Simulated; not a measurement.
## How far PBE and r2SCAN part for RbCl

Start from RbCl in the rock salt structure (space group Fm-3m, No. 225; a = 6.698 Å).

(Cell as relaxed with PBE.)

Levels (PAW): PBE (420 eV, without spin-orbit coupling); r2SCAN (500 eV, no SOC).

Each level relaxes its own structure.

| quantity | PBE | r2SCAN |
|---|---|---|
| volume per atom | 37.56 Å³ | ? |
| lattice parameter a | 6.698 Å | ? |
| band gap | 4.84 eV | ? |
| gap character | direct at Γ | ? |
| electron mass | 0.44 mₑ | ? |

**Question.** What does r2SCAN give?

**Answer.** 
- volume per atom, r2SCAN: 36.16 Å³
- lattice parameter a, r2SCAN: 6.614 Å
- band gap, r2SCAN: 5.55 eV
- gap character, r2SCAN: direct at Γ
- electron mass, r2SCAN: 0.43 mₑ

PBE's volume per atom lies 1.40 Å³ above r2SCAN's (3.9 %); PBE's lattice parameter a lies 0.084 Å above r2SCAN's (1.3 %); PBE's band gap lies 0.717 eV below r2SCAN's; the two agree on the gap character. Neither level is exact; r2SCAN is the comparison here, not a measurement.

Masses are band curvatures over ±0.01 Å⁻¹ around the edge. Whether these cells are dynamically stable was not tested.
